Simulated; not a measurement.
## Resistivity and coupling across 8 crystals of space group Fm-3m

All by PBE, DFPT electron-phonon coupling, linearised Boltzmann equation run with an electronic-structure code; geometry: relaxed with this functional, without spin-orbit coupling.

```tsv
Metal	λ_tr	ħω_p (eV)	2π λ_tr k_BT/(ħ ε₀ ω_p²) (μΩ·cm)	Boltzmann ρ at 300 K
Cu	0.128	8.89	1.96	1.81 μΩ·cm
Ag	0.132	8.97	1.98	1.92 μΩ·cm
Al	0.347	12.43	2.7	2.5 μΩ·cm
Au	0.195	8.73	3.1	3.0 μΩ·cm
Ir	0.472	10.40	5.3	4.9 μΩ·cm
Rh	0.420	9.72	5.4	4.9 μΩ·cm
Pt	0.602	8.62	9.8	8.9 μΩ·cm
Pb	0.971	9.02	14.4	13.6 μΩ·cm
```

### Question
How well does the high-temperature formula give the resistivity, and how does the resistivity go with each factor?

### Answer
The Boltzmann value is 0.93 times the estimate in the median (0.90 to 0.97). The resistivity follows λ_tr closely (rank correlation 0.98), which varies far more across these metals than the plasma energy does. That hides the plasma energy's effect in the ranking (rank correlation 0.00), though at fixed λ_tr the formula falls as 1/ω_p²: Al has a larger λ_tr than Au but a lower resistivity. Ratios under 1 arise where phonon energies aren't small against k_BT and because the solution lets the distribution adjust. Lowest: Cu (Fm-3m); highest: Pb (Fm-3m).

Metals; harmonic phonons alone scatter; means over directions. Halving the electron mesh moves these values by up to 5 %; q meshes are mostly untested. Some of the runs warned that the eigensolver left states short of its tolerance. Spin-orbit coupling is left out.

The missing spin-orbit coupling matters most for Au (Fm-3m), Ir (Fm-3m), Pb (Fm-3m), Pt (Fm-3m).
